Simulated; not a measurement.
The parent structure is Mg in the hcp (Mg type) structure (space group P6_3/mmc, No. 194; a = 3.1952 Å, c = 5.1966 Å; relaxed with 0.1 eV smearing). Axes: x lies along a and z along c of the hexagonal cell.

Computed with plane-wave PAW DFT at the PBE level (unnamed code 420 eV), scalar-relativistic without spin-orbit coupling.

Perturbation: a pure shear with ε_xz = ε_zx = 0.0200, atoms relaxed at fixed cell.

### Question
Predict the stress tensor and what it implies for the stiffness.

### Answer
Stress of the strained cell less that of the base (GPa, compression positive):
```
    0.0     0.0    -0.7
    0.0     0.0     0.0
   -0.7     0.0     0.1
```

Then −Δσ/γ with γ = 2ε = 0.0400 gives secant stiffness values (nonlinear terms included at this strain): C55 ≈ 17 GPa.

Stability against distortions was not tested.
